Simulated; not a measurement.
The structure below was relaxed with PBEsol (PAW; 420 eV plane waves; no SOC), earlier PAW set, at pressure −2 GPa.

```xyz
3
Lattice="0.0000 2.1620 2.1620 2.1620 0.0000 2.1620 2.1620 2.1620 0.0000" Properties=species:S:1:pos:R:3 pbc="T T T"
Be     3.2431     3.2431     3.2431
Be     1.0810     1.0810     1.0810
C      0.0000     0.0000     0.0000
```

**Question.** Find the space group and the Wyckoff positions.

**Answer.** Space group Fm-3m (No. 225); a = b = c = 4.3241 Å, α = β = γ = 90.00°

```
atom  site  symmetry       x       y       z
----  ----  --------  ------  ------  ------
Be      8c      -43m  0.2500  0.2500  0.2500
C       4a      m-3m  0.0000  0.0000  0.0000
```

**Question.** Describe the coordination.

**Answer.** The crystal has 12 atoms in its conventional cell. Lattice parameters: a = 4.324 Å, b = 4.324 Å, c = 4.324 Å, α = 90.00°, β = 90.00°, γ = 90.00°. Be is surrounded by 4 C at 1.872 Å (tetrahedral). C sees 8 Be at 1.872 Å (cubic). (Neighbours: up to the widest gap in distance over summed covalent radii, below 1.35, at either atom; cation-cation and far metal-metal contacts left out.)

Load acts through the strain it causes; cell and atoms are relaxed under it. Stability against distortions was not tested. The cell was made from Be2C (space group Fm-3m, No. 225) by this change: pressure −2 GPa.
